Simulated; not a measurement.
The parent structure is HgS in the zinc blende structure (space group F-43m, No. 216; a = 5.812 Å). Axes: x, y, z lie along the cube axes.

Calculations: DFT with LDA, PAW potentials and a 420 eV plane-wave cutoff, no spin-orbit coupling.

Perturbation: a pure shear with ε_xy = ε_yx = 0.0171, atoms relaxed at fixed cell.

Question: What happens to the largest internal atomic displacement?

Answer: The largest internal atomic displacement comes out as 0.028 Å.

Question: Estimate the effect on the energy relative to the base.

Answer: The energy goes up by 2.2 meV/atom.

Question: Predict the new valley order.

Answer: The valley order (the lowest conduction-band minima on the path, energy above the VBM, named in the base's zone) comes out as Γ 0.03 eV; L along [1-1-1] 1.28 eV.

Spin-orbit coupling, missing from the scalar runs, can matter with Hg. The cells carry an imposed strain or load. Stability against distortions was not tested. All final runs are without spin polarisation.
